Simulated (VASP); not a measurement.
## ZnS: transverse stress against strain

ZnS (zinc blende, F-43m, 19.199 Å³/atom and stress up to 0.22 GPa in the relaxed cell, cube axes along x, y and z) under an equal strain ε along x and y, with z held. PBEsol in VASP (plane waves, PAW), 480 eV, 10×10×10 Γ-centred mesh, Gaussian smearing 0.05 eV; ions are relaxed, or left where forces stay under 0.02 eV/Å, within the symmetry of each cell. Stress is positive for a compressed cell.

Here s stands for strain and y for stress zz.

```csv
strain (%),stress zz (GPa)
-3.00,?
-1.50,2.38
-1.00,1.62
-0.50,0.90
0.00,0.22
0.50,-0.42
1.00,-1.03
1.50,-1.60
```

Fit y of the 7 rows that show it with a straight line. Means: s 0, y 0.296. About the means, the sum of products is -9.2800 and the sum of squares of s is 7.0000; the slope is their ratio. Least squares gives y = 0.296 - 1.3257·s. Residuals (row less fit): 0.095, -0.002, -0.059, -0.076, -0.053, 0.000, 0.093; standard error 0.077 (degrees of freedom: 5). The slope gives the elastic constant 2C12 = 133 ± 3 GPa (± standard error of the fit, which holds the terms cut off).

**Question.** Estimate the missing y (s = -3.00); what did the run itself give?

**Answer.** y = 0.296 - 1.3257 × (-3.0) = 4.273 GPa. The calculation gives 4.90 GPa, 0.627 GPa above the prediction (9.6 % of the range of y in the table). The row lies outside the fitted rows, so this is an extrapolation. From the scatter of the fitted rows alone, a prediction at this place has a standard error of 0.120 GPa, so the miss is 5.2 times that.

A polynomial of degree 2 through the 12 other runs of the series gives 4.87 there, so most of the miss is curvature that the fit leaves out. Rows are the converged runs of the series near zero and its far end, less any whose ions stayed unrelaxed beside relaxed ones; series whose fitted rows scatter by over a few per cent of the range, as at a crossing or softening among them, aren't shown in this form. Most that stay on the fit to the last digits aren't either.
